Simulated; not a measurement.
## PBE against PBEsol: C, uniaxial stress, 8 GPa tension along x

Base system: C in the diamond structure (space group Fd-3m, No. 227; a = 3.5716 Å). Axes: x, y, z lie along the cube axes.

(Cell as relaxed with PBE.)

Levels (PAW): PBE (420 eV, spin-orbit coupling left out); PBEsol (420 eV, no spin-orbit coupling).

Each level relaxes its own structure.

```
base                     PBE   PBEsol
-------------------  -------  -------
volume per atom      5.69 Å³  5.61 Å³
lattice parameter a  3.572 Å  3.554 Å
band gap             4.13 eV  4.03 eV
```

Now apply this change: uniaxial stress, 8 GPa tension along x, with the cell and atoms free to relax against it.

| quantity | PBE | PBEsol |
|---|---|---|
| valley order (the lowest conduction-band minima on the path, energy above the VBM, named in the base's zone) | a point along [010], about 1.3 Å⁻¹ from Γ 4.01 eV; a point along [100], about 1.3 Å⁻¹ from Γ 4.21 eV | ? |
| shortest interatomic distance | 1.550 Å | ? |

Q: Predict the PBEsol column.

A: 
- valley order (the lowest conduction-band minima on the path, energy above the VBM, named in the base's zone), PBEsol: a point along [010], about 1.3 Å⁻¹ from Γ 3.91 eV; a point along [100], about 1.3 Å⁻¹ from Γ 4.12 eV
- shortest interatomic distance, PBEsol: 1.542 Å

Both order the valleys alike; PBE's shortest interatomic distance lies 0.008 Å above PBEsol's (0.5 %). Neither level is exact; PBEsol is the comparison here, not a measurement.

Load acts through the strain it causes; cell and atoms are relaxed under it. Beyond what the load breaks, stability against distortions was not tested.
